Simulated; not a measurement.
Start of a relaxation of Ga(N,As) alloy cell Ga8AsN7 (wurtzite start), prepared with a machine-learned potential:

```yaml
crystal:
  lattice:
    - [6.68988, 0.00000, 0.00000]
    - [0.00000, 5.77182, -0.00228]
    - [0.00000, -0.00215, 5.40004]
  atoms:
    - { symbol: Ga, position: [0.00000, 0.34778, 0.00735] }
    - { symbol: Ga, position: [0.50000, 0.26596, 0.01168] }
    - { symbol: Ga, position: [0.20938, 0.85954, 0.01668] }
    - { symbol: Ga, position: [0.79062, 0.85954, 0.01668] }
    - { symbol: Ga, position: [0.24315, 0.16928, 0.50439] }
    - { symbol: Ga, position: [0.75685, 0.16928, 0.50439] }
    - { symbol: Ga, position: [0.50000, 0.66619, 0.43156] }
    - { symbol: Ga, position: [0.00000, 0.66519, 0.50354] }
    - { symbol: N, position: [0.00000, 0.34011, 0.37893] }
    - { symbol: N, position: [0.50000, 0.30305, 0.37512] }
    - { symbol: N, position: [0.23343, 0.84321, 0.37724] }
    - { symbol: N, position: [0.76657, 0.84321, 0.37724] }
    - { symbol: N, position: [0.23085, 0.16898, 0.87568] }
    - { symbol: N, position: [0.76915, 0.16898, 0.87568] }
    - { symbol: As, position: [0.50000, 0.66206, 0.87822] }
    - { symbol: N, position: [0.00000, 0.66765, 0.87363] }
```

All values below come from PBE (plane waves to 420 eV, PAW). Spin–orbit coupling is left out. Its k-point mesh 3×4×4, Fermi–Dirac width 0.01 eV.

Held fixed: nothing of the cell; free forces relaxed under 0.03 eV/Å.

**Question.** What does it relax into, and how much energy is released?

**Answer.** The energy falls by 0.155 eV, and the end has space group Pm, which the start had and the run cannot lower.

```yaml
crystal:
  lattice:
    - [6.66016, 0.00000, 0.00000]
    - [0.00000, 5.74142, -0.00612]
    - [0.00000, -0.00573, 5.40568]
  atoms:
    - { symbol: Ga, position: [0.00000, 0.34699, 0.00822] }
    - { symbol: Ga, position: [0.50000, 0.27816, 0.01189] }
    - { symbol: Ga, position: [0.21696, 0.85364, 0.01195] }
    - { symbol: Ga, position: [0.78304, 0.85364, 0.01195] }
    - { symbol: Ga, position: [0.24608, 0.16737, 0.50843] }
    - { symbol: Ga, position: [0.75392, 0.16737, 0.50843] }
    - { symbol: Ga, position: [0.50000, 0.66599, 0.42790] }
    - { symbol: Ga, position: [0.00000, 0.66736, 0.50831] }
    - { symbol: N, position: [0.00000, 0.33795, 0.38246] }
    - { symbol: N, position: [0.50000, 0.31296, 0.37629] }
    - { symbol: N, position: [0.23812, 0.84050, 0.37530] }
    - { symbol: N, position: [0.76188, 0.84050, 0.37530] }
    - { symbol: N, position: [0.23576, 0.16931, 0.87958] }
    - { symbol: N, position: [0.76424, 0.16931, 0.87958] }
    - { symbol: As, position: [0.50000, 0.66230, 0.86581] }
    - { symbol: N, position: [0.00000, 0.66666, 0.87659] }
```
